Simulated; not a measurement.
Reference: Li (R-3m), PBEsol, rigid bands (plane waves, PAW, scalar-relativistic); axes and stresses refer to this cell.

```
Li
1.0
    1.53789     0.88790     7.39955
   -1.53789     0.88790     7.39955
    0.00000    -1.77580     7.39955
Li
3
Cartesian
  0.00000   0.00000  17.26568
  0.00000   0.00000   4.93296
  0.00000   0.00000   0.00000
```

The density of states at the Fermi level per atom comes out as 0.50 states/eV. The resistivity times mean free path is 9.8 ×10⁻¹⁶ Ω·m² and the drude plasma energy is 6.5 eV.

### Question
Change: hydrostatic pressure 15 GPa. What happens to density of states at the Fermi level per atom, resistivity times mean free path, Drude plasma energy?

### Answer
density of states at the Fermi level per atom drops to 0.42 states/eV; resistivity times mean free path decreases to 7.5 ×10⁻¹⁶ Ω·m²; Drude plasma energy increases to 7.4 eV.

### Question
Change: hydrostatic pressure 5 GPa. What happens to density of states at the Fermi level per atom, resistivity times mean free path, Drude plasma energy?

### Answer
density of states at the Fermi level per atom drops to 0.46 states/eV; resistivity times mean free path decreases to 8.5 ×10⁻¹⁶ Ω·m²; Drude plasma energy goes up to 6.9 eV.

Metals at this level; values at 300 K, both spins, means over directions. As a rough test of the mesh, the resistivity times mean free path along single axes from every second k point differs by up to 3 %. The product of resistivity and mean free path takes one path for all states. Spin-orbit coupling is left out unless a row names it. Stresses and pressures are the targets of the relaxation.  The structure type is held under load, also where the real crystal would transform.

Li (R-3m) is not the form stable at room temperature and pressure; it is a metastable, high-pressure, high- or low-temperature or hypothetical form.
